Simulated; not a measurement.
A periodic model of amorphous Ga₂₄O₃₈Sn:

```yaml
crystal:
  lattice:
    - [9.38496, 0.01063, -0.12089]
    - [0.01063, 9.33878, 0.03149]
    - [-0.12089, 0.03149, 9.04253]
  atoms:
    - { symbol: Ga, position: [0.13809, 0.13451, 0.93915] }
    - { symbol: Ga, position: [0.31819, 0.83132, 0.39030] }
    - { symbol: Ga, position: [0.56731, 0.99308, 0.92262] }
    - { symbol: Ga, position: [0.44398, 0.33641, 0.06163] }
    - { symbol: Ga, position: [0.51039, 0.03711, 0.22640] }
    - { symbol: Ga, position: [0.04674, 0.11995, 0.59023] }
    - { symbol: Ga, position: [0.73542, 0.61035, 0.35331] }
    - { symbol: Ga, position: [0.39601, 0.21570, 0.70697] }
    - { symbol: Ga, position: [0.29255, 0.55560, 0.84598] }
    - { symbol: Ga, position: [0.76635, 0.93314, 0.46559] }
    - { symbol: Ga, position: [0.82123, 0.58869, 0.99231] }
    - { symbol: Ga, position: [0.93277, 0.36834, 0.37352] }
    - { symbol: Ga, position: [0.98729, 0.02074, 0.23170] }
    - { symbol: Ga, position: [0.59437, 0.27216, 0.42870] }
    - { symbol: Ga, position: [0.26894, 0.89418, 0.71379] }
    - { symbol: Ga, position: [0.84308, 0.90749, 0.81692] }
    - { symbol: Ga, position: [0.11961, 0.76855, 0.02380] }
    - { symbol: Ga, position: [0.60517, 0.43667, 0.77448] }
    - { symbol: Ga, position: [0.55708, 0.75200, 0.64463] }
    - { symbol: Ga, position: [0.11322, 0.41598, 0.11413] }
    - { symbol: Ga, position: [0.03854, 0.73624, 0.38984] }
    - { symbol: Ga, position: [0.49926, 0.68888, 0.14127] }
    - { symbol: Ga, position: [0.98756, 0.42264, 0.73549] }
    - { symbol: Ga, position: [0.25657, 0.20677, 0.36124] }
    - { symbol: O, position: [0.87167, 0.18455, 0.22388] }
    - { symbol: O, position: [0.45831, 0.70289, 0.33664] }
    - { symbol: O, position: [0.48585, 0.58889, 0.72433] }
    - { symbol: O, position: [0.26403, 0.76851, 0.87355] }
    - { symbol: O, position: [0.72488, 0.40723, 0.37434] }
    - { symbol: O, position: [0.16512, 0.81079, 0.52761] }
    - { symbol: O, position: [0.12626, 0.36767, 0.31292] }
    - { symbol: O, position: [0.41924, 0.87918, 0.58135] }
    - { symbol: O, position: [0.12309, 0.02964, 0.76256] }
    - { symbol: O, position: [0.55616, 0.16174, 0.07233] }
    - { symbol: O, position: [0.87937, 0.98474, 0.62735] }
    - { symbol: O, position: [0.94507, 0.29497, 0.57336] }
    - { symbol: O, position: [0.88923, 0.86930, 0.31934] }
    - { symbol: O, position: [0.07607, 0.98322, 0.05653] }
    - { symbol: O, position: [0.90759, 0.44186, 0.11337] }
    - { symbol: O, position: [0.57547, 0.28210, 0.63402] }
    - { symbol: O, position: [0.40019, 0.04804, 0.82068] }
    - { symbol: O, position: [0.80986, 0.51246, 0.78765] }
    - { symbol: O, position: [0.65193, 0.39911, 0.97781] }
    - { symbol: O, position: [0.52070, 0.88410, 0.09034] }
    - { symbol: O, position: [0.25470, 0.20425, 0.56948] }
    - { symbol: O, position: [0.92233, 0.76300, 0.94056] }
    - { symbol: O, position: [0.23863, 0.25852, 0.06593] }
    - { symbol: O, position: [0.33503, 0.01780, 0.30407] }
    - { symbol: O, position: [0.40615, 0.54011, 0.04877] }
    - { symbol: O, position: [0.43575, 0.29354, 0.30060] }
    - { symbol: O, position: [0.16126, 0.75767, 0.23241] }
    - { symbol: O, position: [0.76437, 0.06235, 0.92267] }
    - { symbol: O, position: [0.92895, 0.57708, 0.40648] }
    - { symbol: O, position: [0.98656, 0.26860, 0.89205] }
    - { symbol: O, position: [0.15949, 0.49766, 0.69980] }
    - { symbol: O, position: [0.70153, 0.74553, 0.50553] }
    - { symbol: O, position: [0.70020, 0.64952, 0.15172] }
    - { symbol: O, position: [0.40140, 0.35829, 0.84727] }
    - { symbol: O, position: [0.08603, 0.08654, 0.39354] }
    - { symbol: O, position: [0.65184, 0.84423, 0.80197] }
    - { symbol: O, position: [0.63759, 0.07081, 0.39203] }
    - { symbol: O, position: [0.12967, 0.56392, 0.98781] }
    - { symbol: Sn, position: [0.80398, 0.25275, 0.02486] }
```

Methods: PBE, scalar-relativistic without spin-orbit coupling; r2SCAN, scalar-relativistic without spin-orbit coupling; HSE06, scalar-relativistic without spin-orbit coupling. Neutral PBE cell, which sets geometry, pressure and energy: sampling: a 2×2×2 Γ-centred mesh; Fermi-Dirac width 0.02 eV; no spin polarisation. Exact exchange is cut at the faces of this 9 Å cell, which leaves hybrid gaps a finite-size error.

The cell was made by melting and quenching with the CHGNet potential and then relaxed with DFT. O atoms were pushed apart during the dynamics, to hinder bonds among them. The hot cell started wider than the set density and was brought back towards it in steps. It is the lowest in DFT energy of 2 quenches. It is a model cell: composition and starting density were chosen by hand, and all elements were melted together. No dispersion term was used. Cooling ran many orders faster than in experiment, which tends to leave more defects and strain. Values belong to this one cell and scatter from quench to quench. Volume and shape were free in the relaxation. Cycles of charging lowered its energy after that relaxation.

Task: Give the pressure, the energy against reference phases and the spacing of the highest filled and lowest empty levels.

Result: 
```yaml
Pressure on a 2×2×2 Γ-centred mesh: 0.26 GPa
Largest force and stress component on that mesh (the relaxation ran on the zone centre alone): 0.08 eV/Å and 1.0 GPa
Energy relative to beta Ga2O3 + rutile SnO2 (lowest mix at this level among the phases computed, not always the ambient ones): 0.134 eV/atom
Level gap on a 2×2×2 Γ-centred mesh (PBE): 1.03 eV
Level gap at the zone centre (PBE): 1.07 eV
Level gap at the zone centre (r2SCAN): 1.53 eV
Level gap at the zone centre (HSE06): 2.64 eV
Distance between the nearest levels spread over more than a fifth of the atoms or a third of the atoms of their main element (six at least) (PBE, zone centre): 1.88 eV
```

Task: At PBE and the zone centre, how localised are the states just below and above the Fermi level (participation number: the atoms over which a state spreads)?

Result: The highest filled state is spread over 1.9 atoms' worth, largest on O55, with weights by element (charge in smoothed Voronoi cells) O 0.94, Ga 0.06, Sn 0.00. The lowest empty state is spread over 56.9 atoms' worth, largest on Sn63, with weights by element (charge in smoothed Voronoi cells) O 0.54, Ga 0.43, Sn 0.03.

At PBE the levels at the filled edge of the gap are localised (band-tail or defect states), and the nearest spread-out levels lie 1.9 eV apart at the zone centre.

Cut-offs for bonds: Ga-Ga 2.68 Å, Ga-O 2.46 Å, Ga-Sn 2.87 Å, O-O 1.58 Å, O-Sn 2.46 Å, Sn-Sn 3.06 Å. Two cations that share two anions don't count as bonded, nor two that share one unless they lie closer than Ga-Ga 2.61 Å, Ga-Sn 2.79 Å, Sn-Sn 2.97 Å.

Added carriers, by PBE, scalar-relativistic without spin-orbit coupling run with an electronic-structure code on the zone centre alone. Charged cells keep the cell fixed and stand in a uniform background, with no image correction, at a width of 0.01 eV; where the count is odd the moment is locked at 1 μB, unless the neutral cell bore moments. Each starts from the undistorted neutral geometry alone. PBE's self-interaction favours spread-out carriers, so it can miss traps that a hybrid finds.

Task: What happens at PBE when the cell takes an extra electron and the atoms relax?

Result: Relaxation lowers the charged cell by 0.01 eV. The largest moves are O55 0.02 Å, O43 0.02 Å, Ga7 0.01 Å, O51 0.01 Å. The level that holds the added charge spreads over 56.8 atoms' worth, most on Sn63 (weight 0.03): a carrier spread over the cell. No bond crosses its cut-off with a change of over 0.15 Å (metal-metal contacts aside). Made neutral again at that geometry, the cell lies +0.01 eV from the neutral start.

Task: What happens at PBE when the cell takes a hole and the atoms relax?

Result: Relaxation lowers the charged cell by 0.42 eV. The largest moves are O55 0.39 Å, Ga9 0.20 Å, Ga23 0.17 Å, O45 0.12 Å. The level that was emptied spreads over 2.6 atoms' worth, most on O55 (weight 0.55): a localised (trapped) carrier, which neighbours of that atom can share. No bond crosses its cut-off with a change of over 0.15 Å (metal-metal contacts aside). Made neutral again at that geometry, the cell lies +0.79 eV from the neutral start (a closed shell was imposed there, with levels 0.20 eV apart, so this is an upper bound).
